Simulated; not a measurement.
Starting geometry of a relaxation of a model of amorphous titania (Ti₂₄O₄₈), as a machine-learned potential (CHGNet) and a short ab initio anneal left it, thermal displacements included (the thermostat lags, so the frame can be far hotter than the set 300 K). It is a model cell: composition and starting density were chosen by hand, and all elements were melted together.

```
TiO2
1.0
    9.83280     0.00000     0.00000
    0.00000     9.83280     0.00000
    0.00000     0.00000     9.83280
Ti O
24 48
Direct
  0.56691   0.12711   0.45252
  0.38041   0.34464   0.35164
  0.17766   0.55056   0.42892
  0.98574   0.33906   0.57992
  0.79785   0.12212   0.13276
  0.03147   0.86198   0.29006
  0.93469   0.11666   0.77830
  0.22148   0.02266   0.74844
  0.70759   0.74819   0.34699
  0.18822   0.75317   0.99274
  0.37718   0.85434   0.47475
  0.99994   0.50325   0.87864
  0.06076   0.20831   0.03514
  0.78619   0.76831   0.74441
  0.83526   0.98919   0.52202
  0.51747   0.16849   0.78542
  0.72063   0.40621   0.33484
  0.63064   0.47803   0.82746
  0.57452   0.88858   0.02079
  0.28454   0.00016   0.21187
  0.81157   0.65810   0.05847
  0.48877   0.55680   0.57106
  0.26527   0.35775   0.70139
  0.46919   0.57961   0.12385
  0.10819   0.17550   0.86363
  0.76501   0.80761   0.51483
  0.21557   0.42793   0.30209
  0.80734   0.52835   0.91709
  0.93481   0.37450   0.75395
  0.34953   0.96775   0.62293
  0.21893   0.92386   0.36518
  0.80023   0.55972   0.21526
  0.07770   0.69495   0.34785
  0.35780   0.68070   0.39873
  0.58415   0.73062   0.15025
  0.15533   0.86396   0.13079
  0.44771   0.41159   0.74605
  0.66513   0.98352   0.14520
  0.18356   0.46428   0.81445
  0.01657   0.37548   0.00872
  0.62072   0.58733   0.40880
  0.08952   0.52871   0.57476
  0.59299   0.12497   0.63518
  0.98619   0.94916   0.44834
  0.15066   0.24597   0.58708
  0.64740   0.29478   0.83579
  0.53148   0.92799   0.41335
  0.72430   0.80010   0.92491
  0.67604   0.59580   0.70251
  0.41603   0.92221   0.12536
  0.39564   0.15708   0.34134
  0.85167   0.37224   0.45070
  0.84542   0.13404   0.95358
  0.22915   0.16062   0.12664
  0.85146   0.17851   0.62343
  0.72981   0.07396   0.39320
  0.30761   0.61765   0.05706
  0.94290   0.69189   0.74917
  0.46934   0.43223   0.22428
  0.34100   0.43555   0.54005
  0.57355   0.02764   0.91493
  0.05869   0.99336   0.69163
  0.25058   0.88078   0.87525
  0.97344   0.09967   0.19994
  0.56764   0.53434   0.98874
  0.32854   0.19781   0.77042
  0.01027   0.65793   0.00315
  0.57000   0.32923   0.44751
  0.72530   0.26654   0.20920
  0.84571   0.82070   0.22029
  0.81927   0.95899   0.72134
  0.42113   0.70122   0.64467
```

These are PBE, scalar-relativistic without spin-orbit coupling (plane waves to 420 eV, PAW) values and carry that method's errors. Sampling: the zone centre alone; Fermi-Dirac width 0.02 eV; no spin polarisation. The cell is held.

Neighbours within Ti-Ti 3.12 Å, Ti-O 2.58 Å, O-O 1.58 Å count as bonded. Two cations that share two anions don't count as bonded, nor two that share one unless they lie closer than Ti-Ti 3.04 Å.

Task: What does the relaxation do?

Result: The energy falls by 139 meV/atom in 15 steps, and the largest force component goes from 3.91 to 0.029 eV/Å. The run converged. Stress components of up to 0.8 GPa stay. Mean coordination at one set of cut-offs (metal atoms count anions alone where O, N, F or Cl are present): Ti 5.12 to 5.12, O 2.56 to 2.56.

Task: Which 6 atoms move most, and how (Å, apart from the cell's own change and a common shift)?

Result: 
```json
[
 {"atom": "O61", "dx": "-0.36", "dy": "-0.38", "dz": "-0.45"},
 {"atom": "O72", "dx": "0.44", "dy": "0.49", "dz": "-0.09"},
 {"atom": "O36", "dx": "-0.38", "dy": "0.49", "dz": "0.00"},
 {"atom": "O65", "dx": "-0.56", "dy": "-0.04", "dz": "-0.26"},
 {"atom": "O57", "dx": "-0.16", "dy": "0.36", "dz": "0.47"},
 {"atom": "O43", "dx": "0.11", "dy": "-0.44", "dz": "-0.39"}
]
```
